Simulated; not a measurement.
Take AgI (space group P6_3mc, No. 186; layered, stacked along the Cartesian z axis) as the base.

```cif
data_Ag4I4
_chemical_formula_sum 'Ag4 I4'
_space_group_name_H-M_alt 'P 1'
_space_group_IT_number 1
_cell_length_a 4.43521
_cell_length_b 4.43521
_cell_length_c 14.61085
_cell_angle_alpha 90.000
_cell_angle_beta 90.000
_cell_angle_gamma 120.000
loop_
_space_group_symop_operation_xyz
  'x, y, z'
loop_
_atom_site_label
_atom_site_type_symbol
_atom_site_fract_x
_atom_site_fract_y
_atom_site_fract_z
_atom_site_occupancy
Ag1 Ag 0.00000 0.00000 0.32154 1
Ag2 Ag 0.00000 0.00000 0.82154 1
Ag3 Ag 0.66667 0.33333 0.42871 1
Ag4 Ag 0.33333 0.66667 0.92871 1
I1 I 0.00000 0.00000 0.01838 1
I2 I 0.00000 0.00000 0.51838 1
I3 I 0.66667 0.33333 0.23137 1
I4 I 0.33333 0.66667 0.73137 1
```

Levels (PAW): PBE-D3(BJ) (420 eV, scalar-relativistic without spin-orbit coupling); PBE+SOC (420 eV, spin-orbit coupling included).

The geometry is relaxed with PBE-D3(BJ).

| Property | Value |
|---|---|
| PBE-D3(BJ) valence-band top at Γ | 0.00, 0.00, -0.21 eV |
| PBE-D3(BJ) band gap | 1.45 eV |

**Question.** Predict the valence-band top at Γ, band gap and hole mass from PBE+SOC.

**Answer.** The valence-band top at Γ (three highest Kramers pairs, from the VBM) becomes 0.00, -0.20, -0.29 eV (PBE-D3(BJ): 0.00, 0.00, -0.21 eV); the band gap drops by 0.284 eV (1.45 eV → 1.16 eV); the hole mass amounts to 1.6 mₑ along c, 0.32 mₑ across (at Γ).

Single points use the geometry relaxed with PBE-D3(BJ). The spin-orbit shifts are approximate. With I present, leaving out spin-orbit coupling can change the band edges. Masses are band curvatures over ±0.01 Å⁻¹ around the edge. Stability against distortions was not tested.
